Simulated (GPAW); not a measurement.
# Worked example: self-consistent single point of AuBr (I4_1/amd, 8 atoms in the cell) in GPAW

Computed with PBEsol, GPAW PAW datasets PBEsol (made by gpaw-setup) (plane waves; GPAW).

Input:

```python
from ase import Atoms
from ase.units import GPa
from gpaw import GPAW

atoms = Atoms(['Au', 'Au', 'Au', 'Au', 'Br', 'Br', 'Br', 'Br'],
              cell=[[-3.584660, 3.584660, 4.583935],
                    [3.584660, -3.584660, 4.583935],
                    [3.584660, 3.584660, -4.583935]],
              positions=[[1.792330, 3.584660, 3.437951],
                         [-0.000000, 1.792330, 1.145984],
                         [-1.792330, 3.584660, 3.437951],
                         [-0.000000, 5.376990, 1.145984],
                         [3.584660, 0.000000, 4.101063],
                         [0.000000, -0.000000, 6.393031],
                         [-0.000000, 0.000000, 2.774839],
                         [3.584660, 0.000000, 0.482872]],
              pbc=True)

calc = GPAW(mode={'name': 'pw', 'ecut': 600},
            xc='PBEsol',
            kpts=(3, 3, 3),
            occupations={'name': 'fermi-dirac', 'width': 0.0},
            nbands=-4,
            convergence={'forces': 0.001, 'bands': -2},
            symmetry={'symmorphic': False, 'tolerance': 0.0005},
            maxiter=150,
            txt='-')

atoms.calc = calc

energy = atoms.get_potential_energy()
print('Energy (eV):', round(energy, 6))
forces = atoms.get_forces()
print('Forces (eV/Ang):')
print(forces.round(5))
stress = atoms.get_stress()
print('Stress (GPa, Voigt):', (stress / GPa).round(4))
```

Output, abridged:

```
Input parameters:
  convergence: {bands: -2,
                forces: 0.001}
  kpts: [3 3 3]
  maxiter: 150
  mode: {ecut: 600,
         name: pw}
  nbands: -4
  occupations: {name: fermi-dirac,
                width: 0.0}
  symmetry: {symmorphic: False,
             tolerance: 0.0005}
  xc: PBEsol

species:
  Au:
    name: Gold
    Z: 79.0
    valence: 11
    core: 68
    charge: 0.0
    file: Au.PBEsol.gz

    # Using partial waves for Au as LCAO basis

  Br:
    name: Bromine
    Z: 35.0
    valence: 7
    core: 28
    charge: 0.0
    file: Br.PBEsol.gz

    # Using partial waves for Br as LCAO basis

Reference energy: -2349244.049144  # eV

Spin-paired calculation

Convergence criteria:
 Maximum [total energy] change in last 3 cyles: 0.0005 eV / valence electron
 Maximum integral of absolute [dens]ity change: 0.0001 electrons / valence electron
 Maximum integral of absolute [eigenst]ate change: 4e-08 eV^2 / valence electron
 Maximum change in the atomic [forces] across last 2 cycles: 0.001 eV/Ang OR
Maximum error relative to the maximum force is below inf
 Maximum number of scf [iter]ations: 150

Symmetries present (total): 16
Symmetries with fractional translations: 8
27 k-points: 3 x 3 x 3 Monkhorst-Pack grid
6 k-points in the irreducible part of the Brillouin zone
       k-points in crystal coordinates                weights
   0:     0.00000000    0.00000000    0.00000000          1/27
   1:     0.33333333   -0.33333333    0.00000000          4/27
   2:     0.33333333   -0.33333333    0.33333333          4/27
   3:     0.33333333    0.00000000    0.00000000          8/27
   4:     0.33333333    0.33333333   -0.33333333          2/27
   5:     0.33333333    0.33333333    0.33333333          8/27

Wave functions: Plane wave expansion
  Cutoff energy: 600.000 eV
  Number of coefficients (min, max): 7842, 7895
  Pulay-stress correction: 0.000000 eV/Ang^3 (de/decut=0.000000)

Occupation numbers: # Zero width

Eigensolver

Densities:
  Coarse grid: 40*40*40 grid
  Fine grid: 80*80*80 grid
  Total Charge: 0.000000

Density mixing:
  Method: separate
  Backend: pulay
  Linear mixing parameter: 0.05
  old densities: 5
  Damping of long wavelength oscillations: 50

Hamiltonian:
  XC and Coulomb potentials evaluated on a 80*80*80 grid
  External potential:
    NoExternalPotential

XC parameters: PBEsol with 2 nearest neighbor stencil

Number of atoms: 8
Number of atomic orbitals: 52
Number of bands in calculation: 40
Number of valence electrons: 72
Bands to converge: 38

Density initialized from atomic densities
  40 bands from LCAO basis set

Atomic positions and initial magnetic moments

Positions:
   0 Au     1.792330    3.584660    3.437951    ( 0.0000,  0.0000,  0.0000)
   1 Au    -0.000000    1.792330    1.145984    ( 0.0000,  0.0000,  0.0000)
   2 Au    -1.792330    3.584660    3.437951    ( 0.0000,  0.0000,  0.0000)
   3 Au    -0.000000    5.376990    1.145984    ( 0.0000,  0.0000,  0.0000)
   4 Br     3.584660    0.000000    4.101063    ( 0.0000,  0.0000,  0.0000)
   5 Br     0.000000   -0.000000    6.393031    ( 0.0000,  0.0000,  0.0000)
   6 Br    -0.000000    0.000000    2.774839    ( 0.0000,  0.0000,  0.0000)
   7 Br     3.584660    0.000000    0.482872    ( 0.0000,  0.0000,  0.0000)

Unit cell:
           periodic     x           y           z      points  spacing
  1. axis:    yes   -3.584660    3.584660    4.583935    40     0.1412
  2. axis:    yes    3.584660   -3.584660    4.583935    40     0.1412
  3. axis:    yes    3.584660    3.584660   -4.583935    40     0.1267

  Lengths:   6.834620   6.834620   6.834620
  Angles:  116.732758 116.732758  95.758785

Effective grid spacing dv^(1/3) = 0.1544

     iter     time        total  log10-change:
                         energy   eigst   dens  force
iter:   1 --:--:--   -23.831471   -0.13
iter:   2 --:--:--   -23.595542   -1.46  -1.34
iter:   3 --:--:--   -22.679745   -1.10  -1.37
iter:   4 --:--:--   -22.849343   -1.49  -1.67
iter:   5 --:--:--   -22.617467   -1.73  -1.80
iter:   6 --:--:--   -22.616545   -3.13  -2.21
iter:   7 --:--:--   -22.634841c  -2.61  -2.25
iter:   8 --:--:--   -22.604177c  -2.47  -2.33
iter:   9 --:--:--   -22.604121c  -3.86  -2.88
iter:  10 --:--:--   -22.604789c  -4.52  -2.85
iter:  11 --:--:--   -22.604728c  -5.50  -2.80
iter:  12 --:--:--   -22.608676c  -4.09  -2.80
iter:  13 --:--:--   -22.626593c  -3.25  -2.67
iter:  14 --:--:--   -22.611925c  -3.80  -2.43
iter:  15 --:--:--   -22.609803c  -4.47  -2.58
iter:  16 --:--:--   -22.705529   -2.35  -2.63
iter:  17 --:--:--   -22.607674   -1.95  -2.12
iter:  18 --:--:--   -22.602684   -3.95  -2.83
iter:  19 --:--:--   -22.644639   -2.38  -3.17
iter:  20 --:--:--   -22.604946   -2.97  -2.33
iter:  21 --:--:--   -22.602345   -3.13  -2.82
iter:  22 --:--:--   -22.602197c  -4.77  -3.51
iter:  23 --:--:--   -22.602156c  -5.41  -3.70
iter:  24 --:--:--   -22.602160c  -5.88  -3.90
iter:  25 --:--:--   -22.602158c  -6.98  -3.94
iter:  26 --:--:--   -22.602461c  -4.50  -3.97
iter:  27 --:--:--   -22.602150c  -4.75  -3.40
iter:  28 --:--:--   -22.602154c  -5.90  -4.22c
iter:  29 --:--:--   -22.602236c  -5.12  -4.23c
iter:  30 --:--:--   -22.602160c  -5.06  -3.69
iter:  31 --:--:--   -22.602170c  -5.64  -4.18c
iter:  32 --:--:--   -22.602153c  -6.18  -4.02c
iter:  33 --:--:--   -22.602154c  -6.37  -4.58c
iter:  34 --:--:--   -22.602152c  -7.32  -4.48c
iter:  35 --:--:--   -22.602153c  -7.18  -4.79c
iter:  36 --:--:--   -22.602152c  -7.74c -4.75c
iter:  37 --:--:--   -22.602152c  -8.84c -5.03c -3.62c

Converged after 37 iterations.

Dipole moment: (-10.284435, 10.284435, 0.000000) |e|*Ang

Energy contributions relative to reference atoms: (reference = -2349244.049144)

Kinetic:        -12.100525
Potential:       +5.270147
External:        +0.000000
XC:             -16.244170
Entropy (-ST):   +0.000000
Local:           +0.472395
SIC:             +0.000000
--------------------------
Free energy:    -22.602152
Extrapolated:   -22.602152

Showing only first 2 kpts
 Kpt  Band  Eigenvalues  Occupancy
  0    34      1.90291    2.00000
  0    35      2.42797    2.00000
  0    36      4.35965    0.00000
  0    37      4.38186    0.00000

  1    34      1.90473    2.00000
  1    35      2.19127    2.00000
  1    36      4.74634    0.00000
  1    37      5.54807    0.00000

Fermi level: 3.39381

Gap: 1.932 eV
Transition (v -> c):
  (s=0, k=0, n=35, [0.00, 0.00, 0.00]) -> (s=0, k=0, n=36, [0.00, 0.00, 0.00])
No difference between direct/indirect transitions
Energy (eV): -22.602152

Forces in eV/Ang:
  0 Au    0.00000   -0.00000   -0.00000
  1 Au    0.00000    0.00000   -0.00000
  2 Au    0.00000   -0.00000   -0.00000
  3 Au    0.00000   -0.00000   -0.00000
  4 Br    0.00000    0.00000   -0.12647
  5 Br    0.00000    0.00000   -0.12647
  6 Br    0.00000    0.00000    0.12647
  7 Br    0.00000    0.00000    0.12647

Stress tensor:
     0.001350     0.000000     0.000000
     0.000000     0.001350     0.000000
     0.000000     0.000000     0.001161
Stress (GPa, Voigt): [0.2163 0.2163 0.186  0.     0.     0.    ]
```

The run converged in 37 iterations. GPAW prints stress with tension positive.

The starting cell comes from a database of computed structures (which also holds hypothetical and non-ambient phases and stackings), without a prior relaxation at this level. Spin-orbit coupling is off.

Cost on one core of a shared machine: roughly 50 s.
